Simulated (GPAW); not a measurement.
**Input and output of a self-consistent single point for BPO4 (I-4, 6 atoms in the cell) (GPAW)**

Method of the run: PBEsol, GPAW PAW datasets PBEsol (made by gpaw-setup) (plane waves; GPAW).

Input:

```python
from ase import Atoms
from ase.units import GPa
from gpaw import GPAW, PW

atoms = Atoms(['B', 'P', 'O', 'O', 'O', 'O'],
              cell=[[-2.130002, 2.130002, 3.262593],
                    [2.130002, -2.130002, 3.262593],
                    [2.130002, 2.130002, -3.262593]],
              positions=[[2.130002, 0.000000, 1.631296],
                         [0.000000, 0.000000, 0.000000],
                         [1.099677, 0.590692, 0.826611],
                         [0.590692, 3.160327, -0.826611],
                         [1.030325, 1.539310, 4.089204],
                         [1.539310, -1.030325, 2.435982]],
              pbc=True)

calc = GPAW(mode=PW(950),
            xc='PBEsol',
            kpts={'size': (6, 6, 6), 'gamma': True},
            occupations={'name': 'fixed-uniform'},
            nbands=-8,
            convergence={'bands': -6},
            symmetry={'symmorphic': False, 'tolerance': 0.0005},
            maxiter=150)

atoms.calc = calc

energy = atoms.get_potential_energy()
print('Energy (eV):', round(energy, 6))
forces = atoms.get_forces()
print('Forces (eV/Ang):')
print(forces.round(5))
stress = atoms.get_stress()
print('Stress (GPa, Voigt):', (stress / GPa).round(4))
```

Log, with long lists cut:

```
Input parameters:
  convergence: {bands: -6}
  kpts: {gamma: True,
         size: (6, 6, 6)}
  maxiter: 150
  mode: {ecut: 950.0,
         name: pw}
  nbands: -8
  occupations: {name: fixed-uniform}
  symmetry: {symmorphic: False,
             tolerance: 0.0005}
  xc: PBEsol

species:
  B:
    name: Boron
    Z: 5.0
    valence: 3
    core: 2
    charge: 0.0
    file: B.PBEsol.gz

    # Using partial waves for B as LCAO basis

  P:
    name: Phosphorus
    Z: 15.0
    valence: 5
    core: 10
    charge: 0.0
    file: P.PBEsol.gz

    # Using partial waves for P as LCAO basis

  O:
    name: Oxygen
    Z: 8.0
    valence: 6
    core: 2
    charge: 0.0
    file: O.PBEsol.gz

    # Using partial waves for O as LCAO basis

Reference energy: -18088.616834  # eV

Spin-paired calculation

Convergence criteria:
 Maximum [total energy] change in last 3 cyles: 0.0005 eV / valence electron
 Maximum integral of absolute [dens]ity change: 0.0001 electrons / valence electron
 Maximum integral of absolute [eigenst]ate change: 4e-08 eV^2 / valence electron
 Maximum number of scf [iter]ations: 150

Symmetries present (total): 4
Symmetries with fractional translations: 0
216 k-points: 6 x 6 x 6 Monkhorst-Pack grid + [1/12,1/12,1/12]
36 k-points in the irreducible part of the Brillouin zone
       k-points in crystal coordinates                weights
   0:     0.00000000    0.00000000    0.00000000          1/216
   1:     0.16666667   -0.16666667    0.00000000          4/216
   2:     0.16666667   -0.16666667    0.16666667          4/216
   [... 7 lines left out ...]
          ...
  35:     0.50000000    0.50000000    0.50000000          1/216

Wave functions: Plane wave expansion
  Cutoff energy: 950.000 eV
  Number of coefficients (min, max): 3917, 3964
  Pulay-stress correction: 0.000000 eV/Ang^3 (de/decut=0.000000)

Occupation numbers: # Uniform distribution of occupation numbers

Eigensolver

Densities:
  Coarse grid: 32*32*32 grid
  Fine grid: 64*64*64 grid
  Total Charge: 0.000000

Density mixing:
  Method: separate
  Backend: pulay
  Linear mixing parameter: 0.05
  old densities: 5
  Damping of long wavelength oscillations: 50

Hamiltonian:
  XC and Coulomb potentials evaluated on a 64*64*64 grid
  External potential:
    NoExternalPotential

XC parameters: PBEsol with 2 nearest neighbor stencil

Number of atoms: 6
Number of atomic orbitals: 24
Number of bands in calculation: 24
Number of valence electrons: 32
Bands to converge: 18

Density initialized from atomic densities
  24 bands from LCAO basis set

Atomic positions and initial magnetic moments

Positions:
   0 B      2.130002    0.000000    1.631296    ( 0.0000,  0.0000,  0.0000)
   1 P      0.000000    0.000000    0.000000    ( 0.0000,  0.0000,  0.0000)
   2 O      1.099677    0.590692    0.826611    ( 0.0000,  0.0000,  0.0000)
   3 O      0.590692    3.160327   -0.826611    ( 0.0000,  0.0000,  0.0000)
   4 O      1.030325    1.539310    4.089204    ( 0.0000,  0.0000,  0.0000)
   5 O      1.539310   -1.030325    2.435982    ( 0.0000,  0.0000,  0.0000)

Unit cell:
           periodic     x           y           z      points  spacing
  1. axis:    yes   -2.130002    2.130002    3.262593    32     0.1115
  2. axis:    yes    2.130002   -2.130002    3.262593    32     0.1115
  3. axis:    yes    2.130002    2.130002   -3.262593    32     0.0941

  Lengths:   4.440533   4.440533   4.440533
  Angles:  122.671953 122.671953  85.431170

Effective grid spacing dv^(1/3) = 0.1218

     iter     time        total  log10-change:
                         energy   eigst   dens
iter:   1 --:--:--   -52.447433   +0.72
iter:   2 --:--:--   -51.469165   -0.62  -0.81
iter:   3 --:--:--   -48.278589   -0.48  -0.86
iter:   4 --:--:--   -48.230657   -1.29  -1.23
iter:   5 --:--:--   -48.370023   -1.38  -1.36
iter:   6 --:--:--   -48.267722   -1.69  -1.71
iter:   7 --:--:--   -48.306387   -2.40  -2.04
iter:   8 --:--:--   -48.251984   -2.01  -1.84
iter:   9 --:--:--   -48.249789   -3.03  -2.45
iter:  10 --:--:--   -48.247454c  -3.78  -2.60
iter:  11 --:--:--   -48.247443c  -4.89  -3.30
iter:  12 --:--:--   -48.247441c  -6.12  -3.56
iter:  13 --:--:--   -48.247437c  -6.32  -3.61
iter:  14 --:--:--   -48.247437c  -6.17  -3.70
iter:  15 --:--:--   -48.247435c  -6.79  -3.81
iter:  16 --:--:--   -48.247435c  -7.63c -3.82
iter:  17 --:--:--   -48.247435c  -7.02  -3.86
iter:  18 --:--:--   -48.247435c  -6.49  -3.95
iter:  19 --:--:--   -48.247434c  -6.89  -4.27c
iter:  20 --:--:--   -48.247434c  -8.94c -4.81c

Converged after 20 iterations.

Dipole moment: (2.070728, -2.070728, -0.000001) |e|*Ang

Energy contributions relative to reference atoms: (reference = -18088.616834)

Kinetic:        +75.309210
Potential:      -67.149533
External:        +0.000000
XC:             -57.190325
Entropy (-ST):   +0.000000
Local:           +0.783213
SIC:             +0.000000
--------------------------
Free energy:    -48.247434
Extrapolated:   -48.247434

Showing only first 2 kpts
 Kpt  Band  Eigenvalues  Occupancy
  0    14      1.97298    2.00000
  0    15      1.97298    2.00000
  0    16     10.24330    0.00000
  0    17     10.93614    0.00000

  1    14      1.96124    2.00000
  1    15      2.03255    2.00000
  1    16     10.94731    0.00000
  1    17     11.36153    0.00000

Fermi level: 6.21870

Gap: 8.049 eV
Transition (v -> c):
  (s=0, k=35, n=15, [0.50, 0.50, 0.50]) -> (s=0, k=0, n=16, [0.00, 0.00, 0.00])
Direct/indirect transitions are different
Direct gap: 8.270 eV
Transition at: (s=0, k=0, n=15, [0.00, 0.00, 0.00])
Energy (eV): -48.247434

Forces in eV/Ang:
  0 B     0.00000    0.00000    0.00000
  1 P     0.00000    0.00000    0.00000
  2 O     1.22507    1.38829    0.88010
  3 O     1.38829   -1.22507   -0.88010
  4 O    -1.22507   -1.38829    0.88010
  5 O    -1.38829    1.22507   -0.88010

Stress tensor:
    -0.138990     0.000000     0.000000
     0.000000    -0.138990     0.000000
     0.000000     0.000000    -0.130801
Stress (GPa, Voigt): [-22.2686 -22.2686 -20.9567   0.       0.       0.    ]
```

The run converged in 20 iterations. GPAW prints stress with tension positive.

At such cutoffs GPAW's stress carries a finite-basis (Pulay) error, which enters relaxed cells too; its log prints stress with tension positive.

The starting cell comes from a database of computed structures (which also holds hypothetical and non-ambient phases and stackings), without a prior relaxation at this level. Its lattice was rescaled by a random factor within 2.5 % of one. Forces in this geometry exceed 1 eV/Å.

Cost on one core of a shared machine: roughly 30 s.
